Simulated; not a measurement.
Start of a relaxation of Cu2SnZnSe4 (kesterite start, 32-atom cell) (held in this type by symmetry, stable or not):

```yaml
crystal:
  lattice:
    - [11.54000, 0.00000, 0.00000]
    - [0.00000, 5.77000, 0.00000]
    - [0.00000, 0.00000, 11.52000]
  atoms:
    - { symbol: Cu, position: [0.00000, 0.00000, 0.00000] }
    - { symbol: Cu, position: [0.50000, 0.00000, 0.00000] }
    - { symbol: Cu, position: [0.25000, 0.50000, 0.50000] }
    - { symbol: Cu, position: [0.75000, 0.50000, 0.50000] }
    - { symbol: Cu, position: [0.00000, 0.50000, 0.25000] }
    - { symbol: Cu, position: [0.50000, 0.50000, 0.25000] }
    - { symbol: Cu, position: [0.25000, 0.00000, 0.75000] }
    - { symbol: Cu, position: [0.75000, 0.00000, 0.75000] }
    - { symbol: Zn, position: [0.25000, 0.00000, 0.25000] }
    - { symbol: Zn, position: [0.75000, 0.00000, 0.25000] }
    - { symbol: Zn, position: [0.50000, 0.50000, 0.75000] }
    - { symbol: Zn, position: [0.00000, 0.50000, 0.75000] }
    - { symbol: Sn, position: [0.00000, 0.00000, 0.50000] }
    - { symbol: Sn, position: [0.50000, 0.00000, 0.50000] }
    - { symbol: Sn, position: [0.25000, 0.50000, 0.00000] }
    - { symbol: Sn, position: [0.75000, 0.50000, 0.00000] }
    - { symbol: Se, position: [0.12150, 0.75600, 0.12800] }
    - { symbol: Se, position: [0.62150, 0.75600, 0.12800] }
    - { symbol: Se, position: [0.37150, 0.25600, 0.62800] }
    - { symbol: Se, position: [0.87150, 0.25600, 0.62800] }
    - { symbol: Se, position: [0.12800, 0.25700, 0.37200] }
    - { symbol: Se, position: [0.62800, 0.25700, 0.37200] }
    - { symbol: Se, position: [0.37800, 0.75700, 0.87200] }
    - { symbol: Se, position: [0.87800, 0.75700, 0.87200] }
    - { symbol: Se, position: [0.12850, 0.74400, 0.62800] }
    - { symbol: Se, position: [0.62850, 0.74400, 0.62800] }
    - { symbol: Se, position: [0.37850, 0.24400, 0.12800] }
    - { symbol: Se, position: [0.87850, 0.24400, 0.12800] }
    - { symbol: Se, position: [0.12200, 0.24300, 0.87200] }
    - { symbol: Se, position: [0.62200, 0.24300, 0.87200] }
    - { symbol: Se, position: [0.37200, 0.74300, 0.37200] }
    - { symbol: Se, position: [0.87200, 0.74300, 0.37200] }
```

Method: PBE (plane waves to 420 eV, PAW). Scalar-relativistic, without spin–orbit coupling. Its k-point mesh 2×4×2, Fermi–Dirac width 0.01 eV.

Held fixed: nothing of the cell; free forces relaxed under 0.03 eV/Å.

Q: What does it relax into, and how much energy is released?

A: The energy falls by 0.374 eV, and the end has space group I-4, which the start had and the run cannot lower.

```yaml
crystal:
  lattice:
    - [11.53825, 0.00000, 0.00000]
    - [0.00000, 5.76913, 0.00000]
    - [0.00000, 0.00000, 11.49333]
  atoms:
    - { symbol: Cu, position: [0.00000, 0.00000, 0.00000] }
    - { symbol: Cu, position: [0.50000, 0.00000, 0.00000] }
    - { symbol: Cu, position: [0.25000, 0.50000, 0.50000] }
    - { symbol: Cu, position: [0.75000, 0.50000, 0.50000] }
    - { symbol: Cu, position: [0.00000, 0.50000, 0.25000] }
    - { symbol: Cu, position: [0.50000, 0.50000, 0.25000] }
    - { symbol: Cu, position: [0.25000, 0.00000, 0.75000] }
    - { symbol: Cu, position: [0.75000, 0.00000, 0.75000] }
    - { symbol: Zn, position: [0.25000, 0.00000, 0.25000] }
    - { symbol: Zn, position: [0.75000, 0.00000, 0.25000] }
    - { symbol: Zn, position: [0.50000, 0.50000, 0.75000] }
    - { symbol: Zn, position: [0.00000, 0.50000, 0.75000] }
    - { symbol: Sn, position: [0.00000, 0.00000, 0.50000] }
    - { symbol: Sn, position: [0.50000, 0.00000, 0.50000] }
    - { symbol: Sn, position: [0.25000, 0.50000, 0.00000] }
    - { symbol: Sn, position: [0.75000, 0.50000, 0.00000] }
    - { symbol: Se, position: [0.11541, 0.75990, 0.13033] }
    - { symbol: Se, position: [0.61541, 0.75990, 0.13033] }
    - { symbol: Se, position: [0.36541, 0.25990, 0.63033] }
    - { symbol: Se, position: [0.86541, 0.25990, 0.63033] }
    - { symbol: Se, position: [0.12995, 0.26919, 0.36967] }
    - { symbol: Se, position: [0.62995, 0.26919, 0.36967] }
    - { symbol: Se, position: [0.37995, 0.76919, 0.86967] }
    - { symbol: Se, position: [0.87995, 0.76919, 0.86967] }
    - { symbol: Se, position: [0.13459, 0.74010, 0.63033] }
    - { symbol: Se, position: [0.63459, 0.74010, 0.63033] }
    - { symbol: Se, position: [0.38459, 0.24010, 0.13033] }
    - { symbol: Se, position: [0.88459, 0.24010, 0.13033] }
    - { symbol: Se, position: [0.12005, 0.23081, 0.86967] }
    - { symbol: Se, position: [0.62005, 0.23081, 0.86967] }
    - { symbol: Se, position: [0.37005, 0.73081, 0.36967] }
    - { symbol: Se, position: [0.87005, 0.73081, 0.36967] }
```
